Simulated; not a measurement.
GaAs under load (space group F-43m), PBE with spin-orbit coupling, rigid bands. Condition of this run: hydrostatic pressure of 4.8 GPa (compression positive) (the target of the relaxation). Band gap 0.85 eV, N_c = 3.49e17 cm⁻³ and N_v = 1.13e19 cm⁻³ at 300 K, conductivity masses of 0.0600 mₑ (electrons) and 0.377 mₑ (holes). Take k_BT = 0.02585 eV.

### Question
Find the intrinsic carrier density and the intrinsic Fermi level.

### Answer
n_i = √(N_c N_v) exp(−E_g/2k_BT) = 1.99e18 × exp(−16.44) = 1.4e11 cm⁻³. The level lies (k_BT/2) ln(N_v/N_c) = 45 meV from mid-gap (positive towards the conduction band). Each 0.1 eV added to the gap lowers n_i by a factor of 6.9.

### Question
What thermal injection velocity √(2k_BT/πm) limits a ballistic channel?

### Answer
2.20e7 cm/s for electrons and 8.76e6 cm/s for holes, a ratio of √(m_h/m_e) = 2.51, for dilute carriers.

Rigid bands with the computed gap; masses take one relaxation time for all states. Geometry: cell and atoms relaxed with PBEsol.
